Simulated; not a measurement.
A thermal frame of MoSi2 (C11b type), cell Si36Mo18, begun in the crystal structure, held near 7 GPa [in the run: it stayed crystalline]. Calculation: PBE (plane waves, PAW).

| Quantity | Value |
|---|---|
| plane-wave cutoff | 420 eV |
| k-points | 2x2x2 mesh shifted by half a step |
| spin | not polarised; no spin-orbit coupling |

A check of the k-sampling: on the last frame of the same run a denser mesh moved the PBE forces by 0.049 eV/Å rms, the static pressure by 0.14 GPa and the free energy by 3 meV/atom.

```xyz
54
Lattice="9.5680 0.0000 0.0000 0.0000 9.5778 0.0000 0.0000 0.0000 7.8043" Properties=species:S:1:pos:R:3:forces:R:3 pbc="T T T"
Si    1.3669    1.6222    1.2777  -0.193   0.070  -0.157
Si   -0.2566   -0.0236    2.6681   0.219   0.417  -0.561
Si   -0.2665   -0.1142    5.2626   0.003   0.734  -0.952
Si    1.3729    1.4534    6.4259  -0.066   1.184   1.037
Mo   -0.2251    0.0728   -0.0002   0.120  -1.036   0.142
Mo    1.3357    1.5878    3.8925   0.824   0.011   0.219
Si    1.4138    4.7859    1.2126  -1.019   0.134   0.714
Si   -0.2078    3.1874    2.6319  -0.173   0.389  -0.346
Si   -0.1264    3.2098    5.1979  -1.101  -0.036   0.263
Si    1.4277    4.8023    6.4375  -0.583  -0.041   0.738
Mo   -0.1814    3.2327    0.0394  -0.925  -0.321  -1.052
Mo    1.4118    4.8131    3.8626  -0.695  -0.828   0.707
Si    1.3141    7.9304    1.2111   0.363   0.469   0.878
Si   -0.2298    6.3629    2.6710  -0.242   0.021  -1.284
Si   -0.1598    6.3491    5.1217  -0.751   0.254   1.246
Si    1.3836    8.0610    6.5244  -0.149  -0.762  -0.102
Mo   -0.2860    6.4185    0.0042   1.056  -0.156  -0.383
Mo    1.3569    7.9881    3.8848   0.030  -0.030   0.269
Si    4.5414    1.5623    1.2766   0.224   0.121   0.432
Si    2.8333    0.0285    2.6306   1.076  -0.408  -0.718
Si    3.0147   -0.0108    5.1548  -0.100   0.283   0.093
Si    4.5520    1.6950    6.5708   0.056  -0.651  -0.834
Mo    3.0193    0.0383   -0.0137  -1.013  -0.747  -0.124
Mo    4.5601    1.6416    3.8887   0.217  -0.557   0.432
Si    4.4685    4.7806    1.3722   0.818   0.197  -1.147
Si    3.0213    3.1557    2.5969  -0.702   0.083   0.301
Si    2.9129    3.1198    5.1661   0.467   0.659   0.229
Si    4.5138    4.8684    6.5195   0.231  -0.641   0.249
Mo    2.9512    3.2223    0.0438   0.322  -0.525  -1.140
Mo    4.5488    4.8049    3.9122   0.086   0.123   0.241
Si    4.5649    7.8665    1.2269  -0.465   1.006   0.607
Si    2.9145    6.2796    2.6270   0.374   1.500  -0.472
Si    2.9978    6.4440    5.1699  -0.399  -0.171   0.041
Si    4.6064    8.0578    6.4480  -0.274  -0.234   0.689
Mo    2.9139    6.3743   -0.0303   0.980   0.691   0.024
Mo    4.5164    8.0126    3.8377   0.488  -0.517   0.832
Si    7.7001    1.6879    1.2971   0.492  -0.457  -0.020
Si    6.1158   -0.0084    2.6351   0.218   0.284  -0.428
Si    6.2032    0.0340    5.1418  -0.498   0.058   0.311
Si    7.7488    1.5487    6.4976   0.076   0.878   0.291
Mo    6.1684   -0.0355    0.0162  -0.412   1.023  -0.355
Mo    7.8068    1.5930    3.9028  -1.325   0.386   0.309
Si    7.6720    4.7861    1.2627   1.160   0.000   0.830
Si    6.1206    3.2514    2.6059   0.299  -0.438   0.489
Si    6.1726    3.2780    5.2418  -0.079  -0.697  -0.567
Si    7.6619    4.8484    6.5776   1.128  -0.534  -0.868
Mo    6.1094    3.1987    0.0125   0.445   0.063  -0.033
Mo    7.7225    4.8044    3.9169   0.367  -0.366   0.111
Si    7.7826    8.1028    1.2916  -0.141  -1.006   0.309
Si    6.1829    6.4319    2.6146  -0.121  -0.451   0.101
Si    6.1081    6.4157    5.1955   0.415  -0.141  -0.209
Si    7.6786    7.9928    6.5803   0.590  -0.508  -0.667
Mo    6.1933    6.3582    0.0744  -1.962   0.768  -1.344
Mo    7.7198    7.9683    3.8891   0.241   0.456   0.624
```

Task: At which temperature was this frame sampled?
A) 310 K
B) 60 K
C) 180 K
D) 110 K

Result: A, 310 K. The rms force component is 0.61 eV/Å.
